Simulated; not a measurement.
AlP under load (space group I-4m2), PBE with spin-orbit coupling, rigid bands run with an electronic-structure code. Condition of this run: biaxial stress in (001) of -5.6 GPa (compression positive) (the target of the relaxation). Band gap 1.06 eV, N_c = 9.52e18 cm⁻³ and N_v = 7.18e18 cm⁻³ at 300 K, conductivity masses along y (a = (0.00, 2.88, 2.58) Å; b = (2.88, 0.00, 2.58) Å; c = (2.88, 2.88, 0.00) Å) of 0.327 mₑ (electrons) and 0.619 mₑ (holes). Take k_BT = 0.02585 eV.

Problem. Find the intrinsic carrier density and the intrinsic Fermi level.

Solution. n_i = √(N_c N_v) exp(−E_g/2k_BT) = 8.27e18 × exp(−20.50) = 1.0e10 cm⁻³. The level lies (k_BT/2) ln(N_v/N_c) = -4 meV from mid-gap (positive towards the conduction band). Each 0.1 eV added to the gap lowers n_i by a factor of 6.9.

Problem. What built-in voltage has an abrupt junction with N_A = 1e17 and N_D = 1e17 cm⁻³, all dopants ionised?

Solution. V_bi = E_g/e − (k_BT/e) ln(N_c N_v/(N_A N_D)) = 1.06 − 0.02585 × 8.83 = 0.83 V, for the computed gap.

Problem. A film of it is 8 nm thick, with its normal along the direction named. Estimate the confinement energies in an infinite well.

Solution. ħ²π²/(2m t²) = 0.376 eV·nm²/(m/mₑ × t²) gives 18.0 meV for electrons and 9.49 meV for holes, so the gap would widen to about 1.09 eV. Finite barriers and nonparabolic bands lower this, and with several valleys or bands the heaviest mass along the normal sets the lowest level, not this average.

Rigid bands with the computed gap; masses take one relaxation time for all states. Geometry: cell and atoms relaxed with PBEsol.
